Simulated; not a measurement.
Consider this model of liquid or glassy (it is in mid-quench) Sn54Se108. The frame is taken from the quench, at a set temperature of 870 K (mean kinetic temperature of the ramp that ends there 899 K), run with the CHGNet potential and a short-range wall. The volume is set by the preparation, not predicted. It is a model cell: composition and starting density were chosen by hand, and all elements were melted together. Levels lie close to the Fermi energy in this frame, and no moments were tried. The stretch lasted under a few ps.

```yaml
crystal:
  lattice:
    - [16.70138, 0.00000, 0.00000]
    - [0.00000, 16.70138, 0.00000]
    - [0.00000, 0.00000, 16.70138]
  atoms:
    - { symbol: Sn, position: [0.20655, 0.34926, 0.13647] }
    - { symbol: Sn, position: [0.82132, 0.41473, 0.82075] }
    - { symbol: Sn, position: [0.31572, 0.12796, 0.99360] }
    - { symbol: Sn, position: [0.47934, 0.45211, 0.36474] }
    - { symbol: Sn, position: [0.17733, 0.47153, 0.65550] }
    - { symbol: Sn, position: [0.44673, 0.82067, 0.57509] }
    - { symbol: Sn, position: [0.22951, 0.53302, 0.20230] }
    - { symbol: Sn, position: [0.05529, 0.77143, 0.52543] }
    - { symbol: Sn, position: [0.98315, 0.53277, 0.77892] }
    - { symbol: Sn, position: [0.76731, 0.45264, 0.30752] }
    - { symbol: Sn, position: [0.09790, 0.83551, 0.15456] }
    - { symbol: Sn, position: [0.92250, 0.27163, 0.60262] }
    - { symbol: Sn, position: [0.27742, 0.77476, 0.71809] }
    - { symbol: Sn, position: [0.86459, 0.96008, 0.05300] }
    - { symbol: Sn, position: [0.09177, 0.06566, 0.30863] }
    - { symbol: Sn, position: [0.73205, 0.91124, 0.29441] }
    - { symbol: Sn, position: [0.10736, 0.13460, 0.54912] }
    - { symbol: Sn, position: [0.32058, 0.13343, 0.78467] }
    - { symbol: Sn, position: [0.34371, 0.32470, 0.88106] }
    - { symbol: Sn, position: [0.96523, 0.29585, 0.07716] }
    - { symbol: Sn, position: [0.32437, 0.82795, 0.04883] }
    - { symbol: Sn, position: [0.50897, 0.48255, 0.64504] }
    - { symbol: Sn, position: [0.37766, 0.62116, 0.72102] }
    - { symbol: Sn, position: [0.81670, 0.10254, 0.36512] }
    - { symbol: Sn, position: [0.18273, 0.71483, 0.91604] }
    - { symbol: Sn, position: [0.64925, 0.97855, 0.60498] }
    - { symbol: Sn, position: [0.41977, 0.24910, 0.60667] }
    - { symbol: Sn, position: [0.37531, 0.98563, 0.19055] }
    - { symbol: Sn, position: [0.25971, 0.32267, 0.48222] }
    - { symbol: Sn, position: [0.63484, 0.24114, 0.25299] }
    - { symbol: Sn, position: [0.54064, 0.87006, 0.41764] }
    - { symbol: Sn, position: [0.91352, 0.72924, 0.77977] }
    - { symbol: Sn, position: [0.63277, 0.18684, 0.80111] }
    - { symbol: Sn, position: [0.35982, 0.55634, 0.04489] }
    - { symbol: Sn, position: [0.83566, 0.58681, 0.55861] }
    - { symbol: Sn, position: [0.32113, 0.14421, 0.41220] }
    - { symbol: Sn, position: [0.05693, 0.13891, 0.78989] }
    - { symbol: Sn, position: [0.20123, 0.85380, 0.35120] }
    - { symbol: Sn, position: [0.57448, 0.08922, 0.96214] }
    - { symbol: Sn, position: [0.91183, 0.96290, 0.59768] }
    - { symbol: Sn, position: [0.22068, 0.97791, 0.52687] }
    - { symbol: Sn, position: [0.62445, 0.47766, 0.08692] }
    - { symbol: Sn, position: [0.42658, 0.27163, 0.23737] }
    - { symbol: Sn, position: [0.82812, 0.77783, 0.93997] }
    - { symbol: Sn, position: [0.94812, 0.56008, 0.06842] }
    - { symbol: Sn, position: [0.03224, 0.96109, 0.81679] }
    - { symbol: Sn, position: [0.57773, 0.66763, 0.94222] }
    - { symbol: Sn, position: [0.61599, 0.77692, 0.68172] }
    - { symbol: Sn, position: [0.35192, 0.73390, 0.40103] }
    - { symbol: Sn, position: [0.65797, 0.21649, 0.56584] }
    - { symbol: Sn, position: [0.72661, 0.68337, 0.36818] }
    - { symbol: Sn, position: [0.00966, 0.51102, 0.39865] }
    - { symbol: Sn, position: [0.87996, 0.78132, 0.24280] }
    - { symbol: Sn, position: [0.59181, 0.86503, 0.96379] }
    - { symbol: Se, position: [0.82199, 0.28697, 0.73716] }
    - { symbol: Se, position: [0.77593, 0.78082, 0.09397] }
    - { symbol: Se, position: [0.21565, 0.41339, 0.79855] }
    - { symbol: Se, position: [0.41484, 0.01360, 0.03846] }
    - { symbol: Se, position: [0.88516, 0.63745, 0.39221] }
    - { symbol: Se, position: [0.79992, 0.63628, 0.72914] }
    - { symbol: Se, position: [0.51076, 0.51654, 0.94557] }
    - { symbol: Se, position: [0.07390, 0.28680, 0.23039] }
    - { symbol: Se, position: [0.83180, 0.26300, 0.29372] }
    - { symbol: Se, position: [0.20360, 0.72076, 0.48595] }
    - { symbol: Se, position: [0.90444, 0.39039, 0.20778] }
    - { symbol: Se, position: [0.03079, 0.68711, 0.66753] }
    - { symbol: Se, position: [0.76085, 0.86845, 0.63987] }
    - { symbol: Se, position: [0.93145, 0.05977, 0.74787] }
    - { symbol: Se, position: [0.43876, 0.10203, 0.27298] }
    - { symbol: Se, position: [0.57183, 0.32345, 0.72180] }
    - { symbol: Se, position: [0.66135, 0.41187, 0.63424] }
    - { symbol: Se, position: [0.48699, 0.18429, 0.11484] }
    - { symbol: Se, position: [0.36220, 0.63640, 0.87330] }
    - { symbol: Se, position: [0.45854, 0.76078, 0.72740] }
    - { symbol: Se, position: [0.66404, 0.79608, 0.84128] }
    - { symbol: Se, position: [0.01305, 0.69819, 0.14181] }
    - { symbol: Se, position: [0.72827, 0.10610, 0.65329] }
    - { symbol: Se, position: [0.34181, 0.84638, 0.88454] }
    - { symbol: Se, position: [0.45111, 0.85881, 0.15706] }
    - { symbol: Se, position: [0.35966, 0.67175, 0.23134] }
    - { symbol: Se, position: [0.76980, 0.64660, 0.12692] }
    - { symbol: Se, position: [0.64536, 0.21729, 0.01477] }
    - { symbol: Se, position: [0.72343, 0.98946, 0.92490] }
    - { symbol: Se, position: [0.31673, 0.43501, 0.34487] }
    - { symbol: Se, position: [0.68487, 0.56972, 0.26762] }
    - { symbol: Se, position: [0.15896, 0.20942, 0.42088] }
    - { symbol: Se, position: [0.19868, 0.16134, 0.11622] }
    - { symbol: Se, position: [0.16591, 0.00436, 0.86840] }
    - { symbol: Se, position: [0.40041, 0.43994, 0.14718] }
    - { symbol: Se, position: [0.70427, 0.55859, 0.48367] }
    - { symbol: Se, position: [0.98285, 0.13558, 0.93927] }
    - { symbol: Se, position: [0.19434, 0.61584, 0.70083] }
    - { symbol: Se, position: [0.87822, 0.33349, 0.94126] }
    - { symbol: Se, position: [0.25753, 0.48284, 0.92184] }
    - { symbol: Se, position: [0.06452, 0.91178, 0.63556] }
    - { symbol: Se, position: [0.33328, 0.41140, 0.59051] }
    - { symbol: Se, position: [0.84389, 0.91236, 0.84121] }
    - { symbol: Se, position: [0.88875, 0.93768, 0.20795] }
    - { symbol: Se, position: [0.58113, 0.99636, 0.28761] }
    - { symbol: Se, position: [0.94472, 0.14011, 0.50849] }
    - { symbol: Se, position: [0.81462, 0.59150, 0.96718] }
    - { symbol: Se, position: [0.47697, 0.63280, 0.52565] }
    - { symbol: Se, position: [0.28579, 0.60764, 0.56474] }
    - { symbol: Se, position: [0.63155, 0.74418, 0.50643] }
    - { symbol: Se, position: [0.74702, 0.12826, 0.90694] }
    - { symbol: Se, position: [0.59947, 0.59092, 0.71831] }
    - { symbol: Se, position: [0.75423, 0.40213, 0.14940] }
    - { symbol: Se, position: [0.47516, 0.63738, 0.39003] }
    - { symbol: Se, position: [0.32464, 0.93822, 0.43056] }
    - { symbol: Se, position: [0.95532, 0.20052, 0.34057] }
    - { symbol: Se, position: [0.54617, 0.30989, 0.08866] }
    - { symbol: Se, position: [0.07605, 0.93084, 0.42952] }
    - { symbol: Se, position: [0.04051, 0.78134, 0.29432] }
    - { symbol: Se, position: [0.07017, 0.26703, 0.68757] }
    - { symbol: Se, position: [0.54129, 0.96677, 0.84380] }
    - { symbol: Se, position: [0.84476, 0.13426, 0.08303] }
    - { symbol: Se, position: [0.05344, 0.38540, 0.49599] }
    - { symbol: Se, position: [0.19711, 0.91797, 0.04587] }
    - { symbol: Se, position: [0.86374, 0.81159, 0.41652] }
    - { symbol: Se, position: [0.14095, 0.82391, 0.78810] }
    - { symbol: Se, position: [0.85292, 0.42222, 0.43836] }
    - { symbol: Se, position: [0.05753, 0.41204, 0.01072] }
    - { symbol: Se, position: [0.65481, 0.16125, 0.38403] }
    - { symbol: Se, position: [0.34357, 0.10736, 0.57155] }
    - { symbol: Se, position: [0.23217, 0.21813, 0.62848] }
    - { symbol: Se, position: [0.04434, 0.64719, 0.89374] }
    - { symbol: Se, position: [0.55056, 0.08545, 0.72115] }
    - { symbol: Se, position: [0.24070, 0.77412, 0.18802] }
    - { symbol: Se, position: [0.86090, 0.73275, 0.61726] }
    - { symbol: Se, position: [0.61142, 0.79092, 0.27709] }
    - { symbol: Se, position: [0.23922, 0.00138, 0.26007] }
    - { symbol: Se, position: [0.77189, 0.11274, 0.20648] }
    - { symbol: Se, position: [0.23375, 0.27012, 0.28222] }
    - { symbol: Se, position: [0.02124, 0.48649, 0.64099] }
    - { symbol: Se, position: [0.10436, 0.05711, 0.03775] }
    - { symbol: Se, position: [0.54096, 0.36851, 0.51083] }
    - { symbol: Se, position: [0.94310, 0.55089, 0.24563] }
    - { symbol: Se, position: [0.09045, 0.43996, 0.24411] }
    - { symbol: Se, position: [0.19758, 0.21506, 0.87550] }
    - { symbol: Se, position: [0.01083, 0.06977, 0.15558] }
    - { symbol: Se, position: [0.49797, 0.65986, 0.09260] }
    - { symbol: Se, position: [0.34358, 0.92317, 0.64992] }
    - { symbol: Se, position: [0.25989, 0.62027, 0.33137] }
    - { symbol: Se, position: [0.36831, 0.97455, 0.79934] }
    - { symbol: Se, position: [0.44843, 0.75215, 0.93076] }
    - { symbol: Se, position: [0.03202, 0.38053, 0.86886] }
    - { symbol: Se, position: [0.94023, 0.01856, 0.44640] }
    - { symbol: Se, position: [0.20506, 0.60511, 0.05113] }
    - { symbol: Se, position: [0.60444, 0.37879, 0.87684] }
    - { symbol: Se, position: [0.50372, 0.98026, 0.57332] }
    - { symbol: Se, position: [0.55437, 0.05880, 0.40917] }
    - { symbol: Se, position: [0.61367, 0.39423, 0.32225] }
    - { symbol: Se, position: [0.73367, 0.93543, 0.47197] }
    - { symbol: Se, position: [0.44939, 0.20250, 0.86365] }
    - { symbol: Se, position: [0.18756, 0.45547, 0.43209] }
    - { symbol: Se, position: [0.32104, 0.28590, 0.03941] }
    - { symbol: Se, position: [0.80210, 0.29881, 0.48840] }
    - { symbol: Se, position: [0.97019, 0.84836, 0.98204] }
    - { symbol: Se, position: [0.65776, 0.96866, 0.07943] }
    - { symbol: Se, position: [0.85446, 0.46272, 0.65827] }
    - { symbol: Se, position: [0.72273, 0.45476, 0.95508] }
    - { symbol: Se, position: [0.42547, 0.27306, 0.39942] }
```

Level of theory: PBE-D3(BJ), scalar-relativistic without spin-orbit coupling, PAW (unnamed code default set, large-core Se) (plane waves to 420 eV). Sampling: the zone centre alone; Fermi-Dirac width 0.1 eV; no spin polarisation. One k-point is coarse where levels lie close to the Fermi energy, as here: forces can move by some tenths of an eV/Å on a denser mesh.

**Question.** What static pressure (without the ions' kinetic part) does the frame have on this sampling and cutoff?

**Answer.** 0.00 GPa

**Question.** Which atoms bear the largest forces, and how large is the r.m.s. force component?

**Answer.** Sn46 (2.51 eV/Å along [-0.43, -0.90, 0.08]), Se147 (2.23 eV/Å along [0.02, -0.87, -0.50]), Sn9 (1.98 eV/Å along [-0.29, 0.23, 0.93]), Sn37 (1.98 eV/Å along [0.56, 0.71, 0.42]), Sn41 (1.96 eV/Å along [-0.56, 0.18, 0.81]), Se134 (1.84 eV/Å along [0.05, -0.53, -0.85]), Se108 (1.78 eV/Å along [0.45, -0.48, -0.75]), Se100 (1.76 eV/Å along [-0.07, 0.76, 0.64]). The r.m.s. component is 0.58 eV/Å.
